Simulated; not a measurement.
Consider the following.

Host crystal: wurtzite ZnO, with a band gap (PBE, scalar-relativistic without spin-orbit coupling).

End structure of O2 on the 1x1 (10-10) surface of wurtzite ZnO (cut with top plane O + Zn), one in a 2x1 cell, started at the site 'top O':

```xyz
34
Lattice="6.5590 0.0000 0.0000 0.0000 5.2938 0.0000 0.0000 0.0000 28.5000" Properties=species:S:1:pos:R:3 pbc="T T T"
O      1.6397     1.9980     9.5337
O      4.9192     1.9980     9.5337
Zn     1.6397     5.4592     9.8703
Zn     4.9192     5.4592     9.8703
O      0.0000     4.6170    10.4747
O      3.2795     4.6170    10.4747
Zn     0.0000     2.6193    10.3425
Zn     3.2795     2.6193    10.3425
O      0.0000     1.9680    12.3364
O      3.2795     1.9680    12.3364
Zn     0.0000     5.2726    12.4339
Zn     3.2795     5.2726    12.4339
O      1.6397     4.6064    13.3227
O      4.9192     4.6064    13.3227
Zn     1.6397     2.5965    13.2567
Zn     4.9192     2.5965    13.2567
O      1.6346     1.9622    15.1595
O      4.9141     1.9628    15.1590
Zn     1.6352     5.2540    15.2228
Zn     4.9145     5.2554    15.2204
O     -0.0063     4.6222    16.1199
O      3.2760     4.6220    16.1206
Zn    -0.0053     2.6411    16.0215
Zn     3.2741     2.6409    16.0212
O     -0.0092     1.9872    17.9680
O      3.2724     1.9860    17.9676
Zn    -0.0151     5.2891    18.0913
Zn     3.2729     5.2884    18.0921
O      1.6278     4.6655    18.8785
O      4.9085     4.6636    18.9036
Zn     1.6326     2.8317    18.5559
Zn     4.9110     2.8352    18.5541
O      2.2002     3.6593    21.7583
O      2.6612     4.7725    21.9313
```

Slab: 34 atoms, 9.4 Å thick at the start under the adsorbate (thin: gaps and levels are the slab's own); k 3x4x1, smearing 0.01 eV, dipole-corrected; 16 atoms held, the rest relaxed; no symmetry held; spin-polarised from one start with parallel moments (other orders not tried), ending with about 2.0 μB a cell; orders that need a larger cell were not tried, no spin-orbit, no U. At the end no host atom lies within bonding distance. In D3-corrected PBE this state lies 0.07 eV over the lowest of the starts that converged ('top Zn #2').

A negative adsorption energy means that the adsorbate is more stable on the surface than in its reference.

Question: What change of the step from the bottom to the top vacuum level, against the clean slab does the program with PBE with D3(BJ) dispersion give?

Answer: -0.023 eV

Question: Predict the adsorption energy against O2(g) from PBE with D3(BJ) dispersion.

Answer: -0.11 eV
